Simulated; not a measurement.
## Cubic perovskite LaAlO3 (cubic high-temperature phase): smallest direct gap on the k points sampled by level of theory

No measured value is used here.

| level (code) | value (eV) | cell (Å³/atom) |
|---|---|---|
| LDA+SOC | 3.48 | 11.06 |
| PBE | 3.63 | 11.06 |
| PBEsol-D3(BJ) | 3.55 | 10.52 |
| r²SCAN-D4 | ___ | 10.78 |
| Hartree–Fock | 13.22 | 11.06 |

Problem. Some entries are withheld; supply them.

Solution. 
- r²SCAN-D4, value (eV): 4.14

At these levels the smallest gap is indirect and lower: LDA+SOC 3.40, PBE 3.50, PBEsol-D3(BJ) 3.48, r²SCAN-D4 4.03, Hartree–Fock 13.02 eV. Computed values are for a static lattice. Spin–orbit coupling is included only where a level's name says +SOC; with heavier elements it mostly lowers gaps and can invert bands.  PBEsol-D3(BJ), r²SCAN-D4: the relaxation could not lower the start's symmetry, so the cell can be a saddle point above a distorted one. Values are at the measured cell; PBEsol-D3(BJ) at the level's own relaxed cell; r²SCAN-D4 at the level's own relaxed cell. Cutoffs and k meshes differ between the levels. The program's density-functional and Hartree–Fock values are scalar-relativistic unless marked +SOC, with PAW data made under PBE.
